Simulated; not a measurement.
# Au, response to strain

Base system: Au in the fcc (Cu type) structure (space group Fm-3m, No. 225; a = 4.0830 Å; relaxed with 0.1 eV smearing). Axes: x, y, z lie along the cube axes.

Strains are applied to the cell and any free atomic positions relax; under biaxial strain the out-of-plane vector relaxes too.

The values are results of PBEsol (PAW, without spin-orbit coupling), not measurements.

Notes on the quantities. pressure: mean of the normal stresses, compression positive; energy relative to the base: free energy F.

```tsv
case	pressure	volume per atom	energy relative to the base	space group
base	0.0 GPa	17.02 Å³	0 meV/atom	Fm-3m (No. 225)
biaxial strain −2.58 %, plane normal [001]	1.9 GPa	16.86 Å³	+7.3 meV/atom	I4/mmm (No. 139)
biaxial strain −1.80 %, plane normal [001]	1.2 GPa	16.91 Å³	+3.3 meV/atom	I4/mmm (No. 139)
biaxial strain −3.86 %, plane normal [110]	2.4 GPa	16.92 Å³	+17 meV/atom	Immm (No. 71)
biaxial strain +1.97 %, plane normal [111]	-1.8 GPa	17.23 Å³	+6.2 meV/atom	R-3m (No. 166)
isotropic strain +2.52 %	-10.5 GPa	18.34 Å³	+47 meV/atom	Fm-3m (No. 225)
isotropic strain +3.89 %	-14.3 GPa	19.08 Å³	+105 meV/atom	Fm-3m (No. 225)
uniaxial strain ε_yy = −2.44 %	4.7 GPa	16.60 Å³	+6.5 meV/atom	I4/mmm (No. 139)
uniaxial strain ε_yy = −0.59 %	1.1 GPa	16.92 Å³	+0.4 meV/atom	I4/mmm (No. 139)
tensor shear ε_yz = +0.98 %	0.1 GPa	17.01 Å³	+0.8 meV/atom	Immm (No. 71)
```

Stability against distortions was not tested.
